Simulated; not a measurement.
The 1x1 (111) surface of fcc Ni, ferromagnetic

The numbers are results of PBE (plane waves to 420 eV, PAW), not measurements.

Slab: 36 atoms, 6.0 Å thick at the start (thin: gaps and levels are the slab's own); k 5x5x1, smearing 0.1 eV, dipole-corrected; 9 atoms held, the rest relaxed; start symmetry kept, larger cells not searched; spin-polarised, no spin-orbit, no U.

- work function of the top face: 5.08 eV
- energy released by relaxation: 0.000 eV
- magnetic moment of the cell: 24.29 μB
